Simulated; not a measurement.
Input and output of a self-consistent single point for Cd₂SeS (P3m1, 4 atoms in the cell) (unnamed code).

Level of theory: HSE06, default PAW files made with PBE (plane waves; the unnamed code).

```
CELL_PARAMETERS angstrom
      4.27358     0.00000     0.00000
     -2.13679     3.70103     0.00000
      0.00000     0.00000     6.96863
ATOMIC_POSITIONS crystal
  Cd 0.00000 0.00000 0.49023
  Cd 0.33333 0.66667 0.00964
  Se 0.33333 0.66667 0.62575
  S  0.00000 0.00000 0.12238
```

Reference input (self-consistent single point, DFT, HSE06, plane waves, default PAW files made with PBE): basis.ecutwfc = 420 eV; kpoints.mp_grid.grid = 5 5 3; hamiltonian.xc = hse06; hamiltonian.pseudopotentials = {kind: paw} (the program's default PAW files); scf.occupations.method = gaussian; scf.occupations.width = 0.05 eV. This run's input differs from it in these lines:

Unnamed-code input:
```diff
@@ -13,3 +13,3 @@
 kpoints:
-  mp_grid: { grid: [5, 5, 3] }
+  mp_grid: { grid: [4, 4, 2] }
 hamiltonian:
```

Output, abridged:

```
   [... inner SCF lines left out ...]
SCF 1 stopped early in 3 iterations: F = -22882.545220 eV  dr2 = 3.45e-5
Functional: x = pbe(κ = 0.804, μ = 0.2195149727645171) + 0.25 (exact − pbe) at short range (hse, ω = 0.20786987370883472 Å⁻¹), c = pbe(β = 0.06672455060314922); HSE06 as pw.x's `hse` composes it (authors' and Libxc's form: `xc: wpbeh`)
Exchange kernel: α = 0.2500, screened, ω = 0.2079 Å⁻¹, Wigner–Seitz truncation, v(0) = 1030.0359 eV·Å³, q-mesh 4×4×2, nearest image of the exchange supercell L = 13.94 Å, pair-density grid 20×20×32, without the augmentation charges, whose exchange [...]
   [... lines left out ...]
hybrid outer 2: dexx = +6.552e-7 eV, tail = 5.06e-8 eV, Δε = 2.49e-3 eV (about 8.41e-5 eV left of the loop's levels), ΔF = 6.55e-3 eV/Å (tail 1.07e-3)
Exchange kernel: α = 0.2500, screened, ω = 0.2079 Å⁻¹, Wigner–Seitz truncation, v(0) = 1030.0359 eV·Å³, q-mesh 4×4×2, nearest image of the exchange supercell L = 13.94 Å, pair-density grid 20×20×32, without the augmentation charges, whose exchange [...]
SCF 4 converged in 2 iterations: F = -22892.271625 eV  dr2 = 9.23e-11
hybrid outer 3: dexx = +6.858e-10 eV, tail = 2.29e-10 eV, Δε = 1.56e-4 eV (about 1.70e-5 eV left of the loop's levels), ΔF = 9.76e-5 eV/Å (tail 1.48e-4)
hybrid SCF converged: 3 outer / 15 inner (+3 warm-up), last move |dexx| = 6.86e-10 eV, tail = 2.29e-10 eV
Stability not checked (fock_operator)
Free energy (F): -22892.271625 eV
Frozen-core exchange: fock
Internal energy: -22892.271625 eV  (E = F + TS)
E sigma→0 (E₀):  -22892.271625 eV
Fermi energy:    7.004471 eV
--- Forces (eV/Å), atoms counted from 1 ---
  atom   1  Cd     0.00000000    -0.00000000    -0.03808015
  atom   2  Cd    -0.00000000     0.00000000     0.01325745
  atom   3  Se    -0.00000000    -0.00000000     0.02792725
  atom   4  S     -0.00000000     0.00000000    -0.00310044
--- Stress (GPa, compression-positive) ---
       -0.522683      -0.000000       0.000000
       -0.000000      -0.522683      -0.000000
        0.000000      -0.000000      -0.761337
  P = ⅓ Tr σ = -0.6022 GPa (-6.022 kbar)
  The stress holds the Pulay correction. Without it, at fixed plane waves, as pw.x and ABINIT print it: P = -0.7046 GPa
```

The run converged, with 18 iterations in all over 4 SCF loops. Against the reference run the free energy rises by 6.0 meV/atom, the pressure moves little (-0.64 to -0.60 GPa), the largest force goes from 0.030 to 0.038 eV/Å and the gap on the mesh hardly changes (1.670 to 1.679 eV).

The starting cell comes from a database of computed structures (which also holds hypothetical and non-ambient phases and stackings), without a prior relaxation at this level. Its lattice was rescaled by a random factor within 2.5 % of one. The unnamed code's pressure includes its estimate of the finite-basis (Pulay) stress.

Cost on one core of a shared machine: roughly 50 s.
